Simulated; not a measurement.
We consider cubic perovskite LaAlO3 (cubic high-temperature phase), described by PBEsol+SOC (PAW).

Output (set-up and result lines):

```
Crystal: 5 atoms, lattice volume = 55.802 Å³
Basis set: ecut = 520 eV, 1503 PW (Γ), exchange–correlation on 60×60×60 points (8 copies of the dense FFT grid, shifted against one another)
Bands: 42, of which v1, the nominal top of the filled ones, is band 32 counted from 1 (31 counted from 0)
Symmetry: 48 space group operations + 48 with time reversal
k-points: 56 of 1000
Initial density: superposition of atomic densities (chi_scale 0.1, normalization cell, long waves kept (reshape's long-wave potential 0.00 eV rms))
Functional: x = pbesol(κ = 0.804, μ = 0.12345679012345678), c = pbesol(β = 0.046)
spin=Noncollinear: Resta preconditioning applied to the charge; magnetization (m_x, m_y, m_z) channels mix plain (no charge-response kernel on spin).
SCF 1 converged in 9 iterations: F = -8382.829861 eV  dr2 = 3.24e-10
SCF converged after 9 iterations
Free energy (F): -8382.829861 eV
Internal energy: -8382.829861 eV  (E = F + TS)
E sigma→0 (E₀):  -8382.829861 eV
Fermi energy:    12.666641 eV
--- Forces (eV/Å), atoms counted from 1 ---
  atom   1  La     0.00000000     0.00000000     0.00000000
  atom   2  Al     0.00000000     0.00000000     0.00000000
  atom   3  O      0.00000000    -0.00000000     0.00000000
  atom   4  O      0.00000000     0.00000000    -0.00000000
  atom   5  O      0.00000000    -0.00000000     0.00000000
--- Stress (GPa, compression-positive) ---
       -7.484976       0.000000       0.000000
       -0.000000      -7.484976       0.000000
        0.000000       0.000000      -7.484976
  P = ⅓ Tr σ = -7.4850 GPa (-74.850 kbar)
```

**Question.** Write an input file that produces this run.

**Answer.** Several could match; the one computed here: 
Input:
```yaml
crystal:
  lattice:
    - [3.8213577993, 0.0, 0.0]
    - [0.0, 3.8213577993, 0.0]
    - [0.0, 0.0, 3.8213577993]
  atoms:
    - { symbol: La, position: [0.0, 0.0, 0.0] }
    - { symbol: Al, position: [0.5, 0.5, 0.5] }
    - { symbol: O, position: [0.5, 0.0, 0.5] }
    - { symbol: O, position: [0.0, 0.5, 0.5] }
    - { symbol: O, position: [0.5, 0.5, 0.0] }
basis:
  ecutwfc: 520
  ecutrho_ratio: 4
  xc_grid: 2
kpoints:
  mp_grid: { grid: [10, 10, 10] }
hamiltonian:
  xc: pbesol
  dispersion: none
  pseudopotentials: { kind: paw }
scf:
  occupations: { method: fermi_dirac, width: 0.01 }
  convergence: { dr2_threshold: 0.0000000005 }
output:
  forces: true
  stress: true
  eigenvalues: true
magnetization:
  noncollinear: true
  spin_orbit: true
```

The cell is one volume of an energy–volume scan, off the minimum.

The PAW data were made under PBE.

Note: this is a single point with the cubic structure held fixed, so the cell can be a saddle point above a distorted one.
